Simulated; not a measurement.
# Short convergence ladders for a (111) slab of Rb2Te (cut from a parent of space group no. 225; 6 atoms in the cell)

```
Rb2Te
1.0
    6.03623     0.00000     0.00000
    3.01812     5.22753     0.00000
    0.00000     0.00000    21.39279
Rb Te
4 2
Direct
  0.00000   0.00000   0.32721
  0.66667   0.66667   0.44241
  0.33333   0.33333   0.55759
  0.00000   0.00000   0.67279
  0.33333   0.33333   0.38481
  0.66667   0.66667   0.61519
```

Base method: LDA (PW92), default PAW files made with PBE (plane waves).

Base settings: basis.ecutwfc = 420 eV; kpoints.mp_grid.grid = 5 5 1; hamiltonian.xc = lda; hamiltonian.pseudopotentials = {kind: paw} (the program's default PAW files); scf.occupations.method = fermi_dirac; scf.occupations.width = 0.05 eV.

The count of work is k-points × plane waves × bands × iterations; it is no time. 

**The vacuum**

The mesh stays at the base's, so the ladder's end is converged at best in this setting alone.

Only quantities that move along the ladder and can be compared are tabulated.

```tsv
vacuum between outermost atoms (Å)	free energy less the last step's (meV/atom)	largest difference of a force vector from the last step's (eV/Å)	gap on the mesh (eV)	count of work / last
3.0	57.60	0.848	1.490	0.32
4.0	10.33	0.071	1.372	0.30
5.0	3.08	0.015	1.401	0.38
6.0	1.00	0.004	1.483	0.41
7.0	0.35	0.002	1.562	0.44
8.0	0.13	0.001	1.620	0.41
10.0	0.02	0.000	1.679	0.47
12.0	0.01	0.000	1.699	0.52
14.0	0.01	0.000	1.704	0.57
17.0	0.00	0.000	1.706	0.65
20.0	0.00	0.000	1.706	0.73
25.0	0.00	0.000	1.706	0.86
30.0	0.00	0.000	1.706	1.0
```

Smallest vacuum between outermost atoms (Å) that holds the free energy within 5 meV/atom of the last step, with all finer ones: 5.0, at 0.38 of the last step's count of work; the step before is off by 10 meV/atom.

Smallest vacuum between outermost atoms (Å) that holds the forces within 0.02 eV/Å of the last step, with all finer ones: 5.0, at 0.38 of the last step's count of work; the step before is off by 0.071 eV/Å.

Smallest vacuum between outermost atoms (Å) that holds the gap on the mesh within 0.02 eV of the last step, with all finer ones: 12.0; the step before is off by 0.027 eV.

**The k-point mesh**

Only quantities that move along the ladder and can be compared are tabulated.

```csv
kpoints.mp_grid.grid,free energy less the last step's (meV/atom),largest difference of a force vector from the last step's (eV/Å),count of work / last
2 2 1,21.92,0.010,0.11
3 3 1,0.99,0.003,0.16
4 4 1,0.14,0.000,0.21
5 5 1,0.02,0.000,0.26
6 6 1,0.00,0.000,0.37
8 8 1,0.00,0.000,0.53
9 9 1,0.00,0.000,0.63
10 10 1,0.00,0.000,0.74
12 12 1,0.00,0.000,1.0
```

Coarsest kpoints.mp_grid.grid that holds the forces within 0.005 eV/Å of the last step, with all finer ones: 3 3 1, at 0.16 of the last step's count of work; the step before is off by 0.010 eV/Å.

Coarsest kpoints.mp_grid.grid that holds the free energy within 2 meV/atom of the last step, with all finer ones: 3 3 1, at 0.16 of the last step's count of work; the step before is off by 22 meV/atom.

**The plane-wave cutoff**

The mesh stays at the base's, so the ladder's end is converged at best in this setting alone.

Only quantities that move along the ladder and can be compared are tabulated.

| basis.ecutwfc | free energy less the last step's (meV/atom) | largest difference of a force vector from the last step's (eV/Å) | gap on the mesh (eV) | count of work / last |
|---|---|---|---|---|
| 210 eV | 1657.75 | 0.009 | 1.685 | 0.14 |
| 250 eV | 271.10 | 0.002 | 1.697 | 0.16 |
| 295 eV | 24.77 | 0.001 | 1.703 | 0.21 |
| 355 eV | 1.11 | 0.000 | 1.704 | 0.27 |
| 420 eV | 0.48 | 0.000 | 1.704 | 0.35 |
| 505 eV | 0.11 | 0.000 | 1.704 | 0.46 |
| 630 eV | 0.04 | 0.000 | 1.704 | 0.65 |
| 840 eV | 0.00 | 0.000 | 1.704 | 1.0 |

Coarsest basis.ecutwfc that holds the free energy within 5 meV/atom of the last step, with all finer ones: 355 eV, at 0.27 of the last step's count of work; the step before is off by 25 meV/atom.

Coarsest basis.ecutwfc that holds the forces within 0.005 eV/Å of the last step, with all finer ones: 250 eV, at 0.16 of the last step's count of work; the step before is off by 0.009 eV/Å.

Coarsest basis.ecutwfc that holds the gap on the mesh within 0.01 eV of the last step, with all finer ones: 250 eV, at 0.16 of the last step's count of work; the step before is off by 0.019 eV.

On the base run: the starting cell comes from a database of computed structures (which also holds hypothetical and non-ambient phases and stackings), without a prior relaxation at this level. The slab is cut from that crystal, and its faces are unrelaxed. Its lattice was rescaled by up to half a per cent. Spin-orbit coupling is off. Spin polarisation is off, though cut faces can carry moments; a gap of a slab can lie between surface states.

Left out of this page: 1 run of the series outside the window shown, repeating another row's setting, or not comparable.

Keys are those of the program.
